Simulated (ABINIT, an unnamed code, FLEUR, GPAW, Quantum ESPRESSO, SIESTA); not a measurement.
# MgF₂ (Pnnm, 6 atoms in the cell) computed with different codes at matched settings

Self-consistent single point.

```yaml
crystal:
  lattice:
    - [4.57943, 0.00000, 0.00000]
    - [0.00000, 4.66913, 0.00000]
    - [0.00000, 0.00000, 3.04935]
  atoms:
    - { symbol: Mg, position: [0.50000, 0.50000, 0.50000] }
    - { symbol: Mg, position: [0.00000, 0.00000, 0.00000] }
    - { symbol: F, position: [0.78583, 0.17982, 0.50000] }
    - { symbol: F, position: [0.21417, 0.82018, 0.50000] }
    - { symbol: F, position: [0.28583, 0.32018, 0.00000] }
    - { symbol: F, position: [0.71417, 0.67982, 0.00000] }
```

Shared settings, as the unnamed code writes them: kpoints.mp_grid.grid = 1 1 1; scf.occupations.method = fixed. Potentials and cutoffs stand in the table.

| code | model | pressure (GPa) | largest force (eV/Å) | cutoff |
|---|---|---|---|---|
| unnamed code | LDA (PW92), PAW files made with PBE | 4.52 | 0.870 | default |
| SIESTA | LDA PW92, numerical atomic orbitals DZP, PseudoDojo LDA standard norm-conserving potentials (rewritten from UPF to PSML) | -1.92 | 0.705 | grid 300 Ry |
| FLEUR | LDA (Perdew-Zunger), all-electron FLAPW (FLEUR), scalar-relativistic valence | – | 0.873 | Kmax 4.3 1/bohr |
| GPAW | LDA (Perdew-Wang 92), GPAW PAW datasets LDA (gpaw-data 1.0.1) | – | 0.864 | 950 eV |
| Quantum ESPRESSO | LDA (PZ), GBRV 1.5 ultrasoft (LDA) pseudopotentials | 4.92 | 0.868 | 40 Ry |
| ABINIT | LDA (PW92), norm-conserving pseudopotentials (PseudoDojo nc-sr-04 LDA standard) | 4.85 | 0.859 | 42 Ha |

A dash marks a value that a program does not give, or that is left out as unsure.

The spread over the programs that give each value: pressure within 6.84 GPa; largest force within 0.168 eV/Å.

SIESTA uses small atom-centred bases, whose incompleteness enters pressures, forces and empty levels differently from a plane-wave cutoff. FLEUR treats all electrons, but the usual bases taken here (sphere radii, linearisation, local orbitals, empty states) were not tested for convergence, so the values are no reference for the others. The unnamed code's pressure is given at a fixed set of plane waves, as the other plane-wave codes print theirs; with its correction for the finite basis it is 5.16 GPa (the shift of 0.64 GPa shows how far the cutoff is from converged). The pressure of GPAW is left out: its cutoff lies under the one at which its stress was checked. The same LDA comes in different parametrisations, which differ slightly. In the pressure, SIESTA (by 6.77) lies more than 1 GPa from the median of the plane-wave programs. In the force vectors, SIESTA (by 0.193) lies more than 0.08 eV/Å from the median of the plane-wave programs.

On the base mesh (6 6 9) the same programs gave: the unnamed code pressure -5.25 GPa, gap on the mesh 6.824 eV; Quantum ESPRESSO pressure -5.04 GPa, gap on the mesh 6.799 eV; ABINIT pressure -4.83 GPa; SIESTA pressure -8.76 GPa.

The values differ from the base mesh's, so the mesh still matters here: the table compares the programs at equal settings.

The starting cell comes from a database of computed structures (which also holds hypothetical and non-ambient phases and stackings), without a prior relaxation at this level. Its lattice was rescaled by a random factor within 2.5 % of one.

Left out of this page: CP2K (on another mesh); Elk (unsound by tests on forces, stress, charge or solver warnings).

Keys are those of the unnamed code.
